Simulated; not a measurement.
Structures of equal composition on the (111)A surface of zinc-blende CdTe (Cd plane on top): 2x2 Si adatom at H3; 2x2 Si adatom at T4. The slabs share one bottom face, and each structure is named by its start. These are constructed structures in small cells; real faces may alloy, dewet or reconstruct in larger ones, and not all known structures of the face are among them. Slabs of about 17 Å with all that they carry, Fermi-Dirac smearing of 0.025 eV. Bottom of the slabs: H caps. Relaxed from the named starts with such symmetry as they have, on meshes of like density; energies extrapolated to zero smearing; no spin-orbit coupling, no U. Spin-polarised runs, if any, are marked in brackets, and their order is one that fits the cell; the others ran without spin. Where a second, spin-polarised start was run, the lower counts.

Host crystal: zinc-blende CdTe, with a band gap (PBE, scalar-relativistic without spin-orbit coupling).

Computed with PBE (plane waves to 420 eV, PAW).

Rank these by energy per 1x1 cell (lowest first), as PBE gives it.

2x2 Si adatom at T4 (0.000 eV (3 Cd–Si bonds formed), a narrow gap of 0.15 eV by band count), 2x2 Si adatom at H3 (0.149 eV, a narrow gap of 0.20 eV by band count)
